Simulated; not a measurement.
Consider the energy of the reaction as written. Reaction: cell B + 2 Nb (bcc) → cell A. The sign is products less reactants.

Cell A: a slab of NbP (I4₁md) cut along (001), 18 atoms, square cell of 3.35 Å (11.2 Å²), symmetry Pmm2, 24.3 Å thick under 16 Å of vacuum, in-plane vectors held at the crystal's; planes from bottom to top: Nb × 2 | P | Nb | P | Nb | P | Nb | P | Nb | P | Nb | P | Nb | P | Nb | P | Nb, its two faces unlike (dipole correction applied); added, foreign or displaced atoms, below the bottom plane: Nb bound to 4 Nb at 2.80 Å; the host is a cell from a database of computed structures that this text hasn't matched to a measured one; spin state with PBE: run without spin, k-point mesh 9×9×1.
```xyz
18
Lattice="3.3459 0.0000 0.0000 0.0000 3.3459 0.0000 0.0000 0.0000 40.5326" Properties=species:S:1:pos:R:3 pbc="T T T"
Nb     1.6730     1.6730    23.9588
Nb     1.6730     0.0000    32.4095
Nb     0.0000     0.0000    29.6706
Nb     0.0000     1.6730    26.8177
P      0.0000     0.0000    11.5372
P      1.6730     0.0000    25.8707
P      1.6730     1.6730    28.7198
P      0.0000     1.6730    31.5936
Nb     1.6730     1.6730    12.5177
Nb     1.6730     0.0000    21.0984
Nb     0.0000     0.0000    18.2384
Nb     0.0000     1.6730    15.3809
P      0.0000     0.0000    23.0136
P      1.6730     0.0000    14.4288
P      1.6730     1.6730    17.2931
P      0.0000     1.6730    20.1539
Nb     1.6730     0.0000     9.6208
Nb     3.3459     1.6730     8.1192
```

Cell B: a slab of NbP (I4₁md) cut along (001), 16 atoms, square cell of 3.35 Å (11.2 Å²), symmetry Pmm2, 20.8 Å thick under 16 Å of vacuum, in-plane vectors held at the crystal's; planes from bottom to top: (Nb | P) × 8, its two faces unlike (dipole correction applied); the host is a cell from a database of computed structures that this text hasn't matched to a measured one; spin state with PBE: run without spin, k-point mesh 9×9×1.
```xyz
16
Lattice="3.3459 0.0000 0.0000 0.0000 3.3459 0.0000 0.0000 0.0000 36.9667" Properties=species:S:1:pos:R:3 pbc="T T T"
Nb     1.6730     1.6730    16.5664
Nb     1.6730     0.0000     8.1142
Nb     0.0000     0.0000    10.8532
Nb     0.0000     1.6730    13.7067
P      0.0000     0.0000    28.9599
P      1.6730     0.0000    14.6544
P      1.6730     1.6730    11.8044
P      0.0000     1.6730     8.9315
Nb     1.6730     1.6730    28.0413
Nb     1.6730     0.0000    19.4269
Nb     0.0000     0.0000    22.2868
Nb     0.0000     1.6730    25.1508
P      0.0000     0.0000    17.5115
P      1.6730     0.0000    26.1144
P      1.6730     1.6730    23.2389
P      0.0000     1.6730    20.3725
```

Reference: Nb (bcc, Im-3m), 1 atom in the cell; spin state with PBE: run without spin, k-point mesh 26×26×26 on the run's own vectors. Conventional cell: a = b = c = 3.3115 Å, α = β = γ = 90.00°.

All numbers come from an electronic-structure code, plane waves with PAW, the program's default PAW set, cutoff 420 eV, 500 eV for r2SCAN. The structures are at rest with PBE, within the held lattices; other levels are single points on them. Neutral cells; Fermi-Dirac smearing of at most 0.10 eV in the solids, energies taken to zero width. The lattices are those relaxed with PBE, so at other levels the solids can be strained, which adds to the spread. A dispersion term (D3(BJ), or D4 for r2SCAN) was computed beside these levels and is taken off wherever the name lacks it. Static lattices, no vibrational contributions. No structure search was made; lower ones may exist. Values are for these cell sizes. Cell A has symmetry Pmm2 and got no random move, so less symmetric positions, which may lie lower, weren't tried. Cell B has symmetry Pmm2 and got no random move, so less symmetric positions, which may lie lower, weren't tried.

Question: Estimate the value that r2SCAN returns for this input.

Answer: 1.35 eV, for cell B + 2 Nb (bcc) → cell A.

Question: How does the value move with the functional?

Answer: 
```
Functional  value (eV)  less r2SCAN
----------  ----------  -----------
PBE               1.26        -0.09
```

The levels span 0.09 eV, from PBE (1.26) to r2SCAN (1.35).
